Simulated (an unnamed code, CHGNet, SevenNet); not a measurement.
WS2 (R3m, No. 160, 3 atoms in the cell; start mp-9813; a measured phase of this formula has another space group): volume per atom by level of theory

No measured value is used here.

```json
[
 {"level (code)": "CHGNet 0.3.0", "value (Å³/atom)": "25.84"},
 {"level (code)": "CHGNet-r²SCAN", "value (Å³/atom)": "19.47"},
 {"level (code)": "SevenNet-0", "value (Å³/atom)": "22.89"},
 {"level (code)": "LDA (unnamed code)", "value (Å³/atom)": "17.14"},
 {"level (code)": "PBEsol (unnamed code)", "value (Å³/atom)": "18.24"},
 {"level (code)": "r²SCAN (unnamed code)", "value (Å³/atom)": "[?]"},
 {"level (code)": "r²SCAN-D4 (unnamed code)", "value (Å³/atom)": "18.23"},
 {"level (code)": "r²SCAN+rVV10 (unnamed code)", "value (Å³/atom)": "[?]"}
]
```

Task: Fill in the missing entries.

Result: 
- r²SCAN (unnamed code), value (Å³/atom): 19.16
- r²SCAN+rVV10 (unnamed code), value (Å³/atom): 18.13

The crystal itself was run without spin with LDA, PBEsol, r²SCAN, r²SCAN-D4, r²SCAN+rVV10; a magnetic state was not tried in these runs. Density-functional levels without +SOC have no spin–orbit coupling. CHGNet 0.3.0, SevenNet-0: the layers are the same but lie further apart (hexagonal c is 26.46 and 23.41 Å, against 19.66 Å with r²SCAN); both potentials were trained on PBE and PBE+U data, which lack dispersion. CHGNet 0.3.0: the cell moved over 20 % in volume from its start. CHGNet 0.3.0, CHGNet-r²SCAN, SevenNet-0, LDA, PBEsol, r²SCAN, r²SCAN-D4, r²SCAN+rVV10: the relaxation could not lower the start's symmetry, so the cell can be a saddle point above a distorted one. The unnamed code's density-functional and Hartree–Fock values are scalar-relativistic unless marked +SOC, with PAW data made under PBE.

Machine-learned potentials (CHGNet 0.3.0, CHGNet-r²SCAN, SevenNet-0) are trained on DFT data: a solid inside that data is no test of them.

A start named mp-… is a Materials Project structure, which need not be a measured phase.
